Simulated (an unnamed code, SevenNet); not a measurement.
For SrTiO3 (I4/mcm, No. 140; start mp-4651), the machine-learned potential SevenNet-0 (trained on PBE and PBE+U data) gives:

| Quantity | Result |
|---|---|
| equilibrium lattice constant a | 5.567 Å |
| c axis length | 7.908 Å |

Question: What does PBEsol in the unnamed code (plane waves, PAW) give for the same quantities?

Answer: 
- lattice constant a: 5.487 Å (shrinks by 1.4 %)
- lattice parameter c: 7.809 Å (shrinks by 1.3 %)

Changes are worked out from the printed values.

Unless a cell is named, each level is at its own relaxed cell (SevenNet-0 12.25, PBEsol 11.76 Å³/atom).

Caveats: the relaxation could not lower the start's symmetry, so the cell can be a saddle point above a distorted one (SevenNet-0, PBEsol). The unnamed code's density-functional and Hartree–Fock values are scalar-relativistic unless marked +SOC, with PAW data made under PBE.

A start named mp-… is a Materials Project structure, which can be a computed phase never made.

The unnamed code is an electronic-structure program.
